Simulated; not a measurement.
# Effect of biaxial strain +0.99 %, plane normal [001], relaxed out of plane on ZrSiO4

The parent structure is ZrSiO4 (space group I4_1/amd, No. 141; a = 6.6163 Å, c = 5.9767 Å). Axes: x, y, z lie along a, b, c of the conventional cell.

The change: tensile biaxial strain of 0.99 % in the plane normal to [001], as in epitaxy on a mismatched substrate; the out-of-plane cell vector and the atoms relax.

Calculations: plane-wave PAW DFT at the PBEsol level (unnamed code 420 eV), spin-orbit coupling left out. Γ-centred 6×6×6 mesh, Fermi–Dirac width 0.05 eV.

* **Volume per atom**: 11.05 Å³ (base 10.90 Å³)
* **Space group**: I4_1/amd (No. 141) (base I4_1/amd (No. 141))
* **Shortest interatomic distance**: 163.4 pm (base 163.0 pm)
* **Energy relative to the base (free energy F)**: +2.4 meV/atom
* **Pressure (mean of the normal stresses, compression positive)**: -2.34 GPa (base 0.00 GPa)
* **Band gap**: 4.62 eV (an upper bound: an edge found on the path is not a true extremum; both cells) (base 4.71 eV)
* **Out-of-plane strain**: -0.61 %
* **Ratio −ε⊥/ε∥**: 0.61
* **Mean in-plane stress (compression positive)**: -3.5 GPa

Final structure (turned so that z lies along the plane normal):

```
CELL_PARAMETERS angstrom
      6.68180     0.00000     0.00000
      0.00000     6.68180     0.00000
      3.34090    -3.34090     2.97021
ATOMIC_POSITIONS crystal
  O  0.49828 0.31825 0.63651
  O  0.75172 0.93175 0.86349
  O  0.38478 0.93175 0.86349
  O  0.86522 0.31825 0.63651
  O  0.31825 0.49828 0.36349
  O  0.93175 0.38478 0.13651
  O  0.93175 0.75172 0.13651
  O  0.31825 0.86522 0.36349
  Si 0.50000 0.50000 0.00000
  Si 0.75000 0.75000 0.50000
  Zr 0.25000 0.25000 0.50000
  Zr 0.00000 0.00000 0.00000
```

Stability against distortions was not tested.
